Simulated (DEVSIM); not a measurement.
Structure: abrupt GaP n-p junction, at 350 K.

```csv
layer (left to right),material,thickness (μm),Nd (cm⁻³),Na (cm⁻³),τn (s),τp (s)
1,GaP,20.0,5.7e16,-,7.4e-7,7.4e-7
2,GaP,220,-,1.5e17,7.4e-7,7.4e-7
```

Left contact: ohmic. Right contact: ohmic. Voltage is applied to the left contact. Recombination: SRH at mid-gap, radiative, Auger. Mobility is constant in doping.

This is a model device: material constants are rounded textbook-type values typed into the input, and sizes, dopings and lifetimes were drawn at random. Values at 300 K; Nc and Nv go as T^1.5, mobilities as T to minus their exponent, the gap by Varshni's rule with the affinity fixed.

```
parameter             GaP
----------------  -------
gap (eV)             2.26
affinity (eV)         3.8
permittivity         11.1
Nc (cm⁻³)          1.8e19
Nv (cm⁻³)          1.9e19
μn (cm²/Vs)           250
μp (cm²/Vs)           150
T exponent of μn      1.6
T exponent of μp     1.98
B (cm³/s)           1e-13
Cn (cm⁶/s)          1e-30
Cp (cm⁶/s)          1e-30
Varshni α (eV/K)  0.00058
Varshni β (K)         372
```

Simulated with DEVSIM: 1D drift-diffusion, Boltzmann statistics, complete ionisation; no tunnelling, impact ionisation, image-force lowering or self-heating.

The temperature was swept, all else fixed.

| temperature (K) | dark forward voltage at 100 A/cm² (V) | dark forward voltage at 1 A/cm² (V) | largest field in the device at zero bias (V/cm) | potential step across the device at zero bias (V) |
|---|---|---|---|---|
| 250 | 2.453 | 1.969 | 160000 | 2.063 |
| 300 | 2.541 | 1.877 | 160000 | 1.986 |
| 350 | 2.652 | 1.782 | 160000 | 1.906 |
| 400 | 2.788 | 1.684 | 150000 | 1.822 |
| 450 | 2.946 | 1.585 | 150000 | 1.737 |
| 500 | 3.128 | 1.484 | 150000 | 1.649 |

From the first row to the last the dark forward voltage at 100 A/cm² goes from 2.453 to 3.128. From the first row to the last the dark forward voltage at 1 A/cm² goes from 1.969 to 1.484.
